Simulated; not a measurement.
A periodic model of amorphous Si33N44H4 on bcc W (110): Atoms 1 to 48 are the crystal's; the lateral cell is the crystal's, and c was relaxed. No test for moments was run.

```xyz
129
Lattice="9.5529 0.0000 0.0000 0.0000 9.0065 0.0000 0.0000 0.0000 19.3814" Properties=species:S:1:pos:R:3 pbc="T T T"
W      1.4847     0.1830     0.0616
W      9.2950     2.3735     0.2323
W      1.1978     4.8413     0.2701
W      9.2293     7.0978     0.1663
W      4.4137     0.3414     0.2854
W      2.8191     2.5646     0.2401
W      4.3405     4.7814    19.3738
W      2.8695     6.8766     0.3066
W      7.4179     0.2327     0.1098
W      5.9750     2.6386     0.3862
W      7.7564     4.7723     0.1579
W      5.9500     6.8864     0.1470
W      9.2152     0.1470     2.3921
W      1.2528     2.3585     2.4461
W      9.1952     4.6720     2.4329
W      1.2422     6.9378     2.4450
W      2.8447     0.1297     2.5070
W      4.4098     2.4154     2.4873
W      2.8419     4.6349     2.4652
W      4.4600     6.8959     2.4320
W      6.0416     0.1250     2.4780
W      7.6237     2.3823     2.4583
W      6.0207     4.6831     2.4322
W      7.6186     6.9217     2.4292
W      1.2498     0.0431     4.7499
W      9.2351     2.3265     4.6362
W      1.2473     4.5862     4.6385
W      9.1973     6.8285     4.7516
W      4.4552     0.0805     4.7109
W      2.8496     2.3321     4.6860
W      4.4352     4.6028     4.6705
W      2.8425     6.8115     4.7191
W      7.6539     0.0513     4.7251
W      6.0511     2.3620     4.6567
W      7.6147     4.6230     4.6865
W      6.0280     6.8354     4.7587
W      9.1905     8.9849     7.0604
W      1.2747     2.2326     6.8499
W      9.2137     4.4897     6.8841
W      1.2724     6.6978     6.9267
W      2.8403     8.9103     6.9514
W      4.3291     2.2802     6.9576
W      2.7689     4.5876     6.8953
W      4.5107     6.7859     7.0418
W      6.0472     0.1190     6.8308
W      7.6699     2.2661     6.8212
W      5.9935     4.5146     6.8571
W      7.5844     6.7508     7.2544
Si     4.1779     6.9899    11.9306
Si     0.0385     0.6394    12.4519
Si     0.5968     8.1416     9.7380
Si     3.8898     0.4639    12.0065
Si     5.1228     0.3834    14.9332
Si     7.0883     6.3031    12.2751
Si     0.5860     2.5089    14.4123
Si     2.1047     5.4855    10.2602
Si     1.5610     7.2887    12.5810
Si     4.2486     4.5569     8.9986
Si     7.6799     4.1975     8.8487
Si     1.3798     6.5292    17.1038
Si     1.8033     3.3933    17.0753
Si     6.0986     2.1720     8.7240
Si     8.7574     5.1947    17.0824
Si     6.0085     8.4227     9.9934
Si     6.0376     4.5117    16.6206
Si     7.7086     4.3722    14.2071
Si     4.3838     6.2545    16.0956
Si     2.2336     4.9362    14.5892
Si     9.2847     4.0762    11.7498
Si     2.3991     2.9952    12.2540
Si     4.4678     8.6604    17.1793
Si     9.3454     6.7104    14.3110
Si     6.6155     1.7187    13.3752
Si     7.9456     6.4008     9.8956
Si     4.9798     4.5012    13.5726
Si     7.6038     2.8491    17.8276
Si     4.4313     2.1552    17.5610
Si     0.1716     0.7421    17.1037
Si     8.1628     1.4662    10.6441
Si     0.6913     3.4230     8.9704
Si     2.8879     2.5102     9.5232
N      3.1368     8.3386    18.2608
N      1.3517     7.0007    10.8299
N      5.9088     7.7477     8.3680
N      5.2641     5.7634    17.6033
N      1.5705     3.5092    15.3626
N      1.3003     1.8056    13.0014
N      0.2003     8.1570    13.2986
N      8.6956     7.6355     8.9056
N      3.0836     8.0701    12.8251
N      3.3168     4.0412    13.3892
N      0.1647     1.1427    15.4195
N      9.0819     3.6263    13.4964
N      8.7526     3.1208    10.2568
N      2.6912     6.0288    15.9345
N      3.3946     3.5351    17.7180
N      7.0181     7.4228    10.9629
N      3.2813     1.9145    11.1914
N      4.5236     8.3073    10.8482
N      7.9778     1.3139    12.3800
N      1.2363     1.9225    17.9255
N      7.7127     4.2547    15.9769
N      0.5629     8.1683    17.7657
N      8.3460     5.4631    11.3782
N      6.5932     1.0754    10.0337
N      4.8711     7.8224    15.6840
N      0.0886     0.4776    10.7074
N      2.8707     1.4343     8.1932
N      9.4626     6.4321    15.9998
N      5.8471     8.5451    18.2907
N      5.3873     5.9207    12.5609
N      5.0048     0.9352    13.2467
N      8.2235     1.2386    17.8082
N      0.8625     4.7415    17.5542
N      4.1843     1.1043    16.2394
N      7.7641     6.1094    13.8688
N      1.4305     5.1462     8.6272
N      5.9580     3.9296     9.2812
N      5.1045     4.9455    15.2334
N      1.2244     5.9435    13.6156
N      5.9569     2.9191    17.3308
N      1.4362     8.2822     8.2453
N      6.3839     3.4831    13.4247
N      6.7522     0.9269    14.8910
N      1.4435     4.1954    11.3630
H      7.4274     1.0077    15.6384
H      3.2542     5.8454    11.5705
H      0.2115     0.2890    14.8440
H      7.5932     6.4747    18.6112
```

Computed with PBE, scalar-relativistic without spin-orbit coupling (plane waves to 420 eV, PAW).

The film was packed at random, melted and quenched on the CHGNet potential while the crystal's atoms were held, annealed with the faces free, and all was then relaxed with DFT. N atoms were pushed apart under 1.9 Å during the dynamics, to hinder bonds among them. The hot cell started wider than the set density and was brought back towards it in steps. It is the lowest in DFT energy of 8 quenches. It is a model cell: composition and starting density were chosen by hand. No dispersion term was used.

Bonds are counted up to W-W 3.04 Å, W-Si 2.74 Å, W-N 2.56 Å, W-H 2.12 Å, Si-Si 2.60 Å, Si-N 2.20 Å, Si-H 1.70 Å, N-N 1.70 Å, N-H 1.22 Å, H-H 0.90 Å. Two cations that share two anions don't count as bonded, nor two that share one unless they lie closer than W-W 2.95 Å, W-Si 2.66 Å, Si-Si 2.38 Å.

**Question.** Which bonds join crystal and film, and how many per nm² of interface (two interfaces a cell)?

**Answer.** W-N: 33 (19.2 per nm²), W-Si: 12 (7.0 per nm²), W-H: 3 (1.7 per nm²).

**Question.** Give the coordination and bond lengths of the film's atoms.

**Answer.** 
```
Item                                                                                                                       Value
---------------------------------  ---------------------------------------------------------------------------------------------
Mean coordination of Si by anions  3.45 (1 with 1, 5 with 2, 5 with 3, 22 with 4); 18 close contacts or bonds to cations besides
Mean coordination of N                                                                     3.39 (28 with 3, 15 with 4, 1 with 5)
Mean coordination of H                                                                                 1.50 (3 with 1, 1 with 3)
Mean Si-N bond                                                                             1.770 Å (spread 0.057 Å, 114 counted)
Mean Si-Si bond                                                                              2.470 Å (spread 0.031 Å, 3 counted)
Mean N-H bond                                                                                1.021 Å (spread 0.010 Å, 2 counted)
Bond angle at Si                                                                                       mean 107.8°, spread 16.5°
Bond angle at N                                                                                        mean 110.6°, spread 22.5°
```
